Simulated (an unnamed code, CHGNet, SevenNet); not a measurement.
**Tetragonal perovskite PbTiO3: properties by level of theory**

Reference values: lattice constant a 3.88 Å (measured, 0 K, extrapolated to 0 K; as tabulated in Zhang et al. (2017), arXiv:1702.04817); lattice parameter c 4.155 Å (measured, 0 K, extrapolated to 0 K; as tabulated in Zhang et al. (2017), arXiv:1702.04817); elastic constant C11 237 GPa (measured, room temperature, no zero-point or thermal correction; as tabulated in arXiv:0803.1729); elastic constant C44 69 GPa (measured, room temperature, not corrected to a static lattice; as tabulated in arXiv:0803.1729).

| level (code) | lattice parameter a (Å) | c axis length (Å) | elastic constant C11 (GPa) | elastic constant C44 (GPa) | Voigt–Reuss–Hill shear modulus (GPa) |
|---|---|---|---|---|---|
| CHGNet 0.3.0 (CHGNet) | 3.802 | 5.011 | 125 | 23.9 | 25.7 |
| SevenNet-0 (SevenNet) | 3.837 | 4.844 | 155 | 28.2 | 33.5 |
| PBEsol (unnamed code) | 3.860 | 4.263 | 239 | 54.5 | 41.2 |
| r²SCAN (unnamed code) | 3.843 | 4.484 | 219 | 51.2 | 44.0 |

Differences from the reference values (errors of the level alone only where the reference is corrected to a static lattice):

```tsv
level	lattice constant a (%)	lattice parameter c (%)	elastic constant C11 (%)	elastic constant C44 (%)
CHGNet 0.3.0	-2.01	+21	-47	-65
SevenNet-0	-1.11	+16.6	-35	-59
PBEsol	-0.52	+2.60	+0.8	-21
r²SCAN	-0.95	+7.92	-7.6	-26
```

Nearest: lattice constant a, not ranked (one source); lattice parameter c, not ranked (one source); elastic constant C11, not ranked (reference at room or unstated temperature); elastic constant C44, not ranked (reference at room or unstated temperature).

Machine-learned potentials (CHGNet 0.3.0, SevenNet-0) are trained on DFT data, which may include these solids.

The unnamed code's density-functional and Hartree–Fock values are scalar-relativistic unless marked +SOC, with PAW data made under PBE.

Differences are worked out from the printed values.

The unnamed code is a first-principles code.
